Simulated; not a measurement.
## Habitual settings against a tight run: a (111) slab of KTaO3 (cut from a parent of space group no. 221; 15 atoms in the cell)

Self-consistent single point.

```xyz
15
Lattice="5.6959 0.0000 0.0000 2.8480 4.9328 0.0000 0.0000 0.0000 15.7661" Properties=species:S:1:pos:R:3 pbc="T T T"
K      4.5318     1.4942     5.0000
K      4.5318     4.7828     7.3064
K      7.3798     3.1385     9.6129
Ta     7.3798     3.1385     6.1532
Ta     4.5318     1.4942     8.4596
Ta     4.5318     4.7828    10.7661
O      5.9558     3.9607     5.0000
O      3.1078     3.9607     5.0000
O      1.6839     1.4942     5.0000
O      3.1078     2.3164     7.3064
O      5.9558     2.3164     7.3064
O      7.3798     4.7828     7.3064
O      5.9558     0.6721     9.6129
O      3.1078     0.6721     9.6129
O      4.5318     3.1385     9.6129
```

Computed with PBE, PAW files (plane waves).

Base settings: basis.ecutwfc = 420 eV; kpoints.mp_grid.grid = 5 5 1; hamiltonian.xc = pbe; hamiltonian.pseudopotentials = {kind: paw} (the program's default PAW files); scf.occupations.method = cold; scf.occupations.width = 0.272 eV.

Tight run (finer mesh or higher cutoff; not a proven limit): basis.ecutwfc: 420 eV → 590 eV; kpoints.mp_grid.grid: 5 5 1 → 7 7 1; scf.convergence.dr2_threshold: default (1e-07 eV) → 1e-09 eV. It gave Fermi level (on the code's own zero) 1.44 eV; pressure averaged over the cell with its vacuum -1.52 GPa; largest force (vector length) 7.658 eV/Å.

Quick runs, as changes from the base:
- A: the base itself
- B: basis.ecutwfc: 420 eV → 335 eV; kpoints.mp_grid.grid: 5 5 1 → 2 2 1
- C: kpoints.mp_grid.grid: 5 5 1 → 4 4 1; scf.occupations.method: cold → gaussian; scf.occupations.width: 0.272 eV → 0.136 eV
- D: basis.ecutwfc: 420 eV → 250 eV; kpoints.mp_grid.grid: 5 5 1 → 3 3 1; scf.convergence.dr2_threshold: default (1e-07 eV) → 0.001 eV
- E: basis.ecutwfc: 420 eV → 335 eV; kpoints.mp_grid.grid: 5 5 1 → 6 6 1

Energies are extrapolated to zero smearing width, which holds to low order in the width alone.

The count of work is k-points × plane waves × bands × iterations; it is no time. 

The starting cell comes from a database of computed structures (which also holds hypothetical and non-ambient phases and stackings), without a prior relaxation at this level. The slab is cut from that crystal, and its faces are unrelaxed. Its lattice was rescaled in the plane by a random factor within 2.5 % of one. Spin polarisation is off. The two faces of this cut differ, and no dipole correction was used. In the base run, forces exceed 1 eV/Å.

```
run  energy less tight (meV/atom)  largest miss in a force vector (eV/Å)  count of work / tight
---  ----------------------------  -------------------------------------  ---------------------
A                             2.4                                  0.018                   0.36
B                            60.0                                  0.283                  0.087
C                             3.3                                  0.089                   0.26
D                           952.8                                  0.477                  0.079
E                            64.7                                  0.009                   0.32
```

Among the runs at the tight run's level, the energy misses run from 2.4 to 952.8 meV/atom.

Left out of this page: 1 run of the series outside the window shown, repeating another row's setting, or not comparable.

Keys are those of the program.
